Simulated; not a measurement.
**SiC (model structure, started from the beta GaS type, P6₃/mmc, No. 194, 8 atoms in the cell): properties by level of theory**

```
level (code)         lattice parameter a (Å)  lattice parameter c (Å)  enthalpy of formation (eV/atom)
-------------------  -----------------------  -----------------------  -------------------------------
PBE                           3.159                   14.769                            0.244
PBEsol                        3.149                   13.286                            0.225
PBE-D3(BJ)                    3.145                   11.937                            0.242
```

The program's density-functional and Hartree–Fock values are scalar-relativistic unless marked +SOC, with PAW data made under PBE.

The computed numbers hold no vibrational or temperature effects.

A model structure was made by putting elements into a prototype or built by hand; it is no filed structure, need not be a known phase, and can be a saddle point held by its symmetry.

The program is a first-principles code.
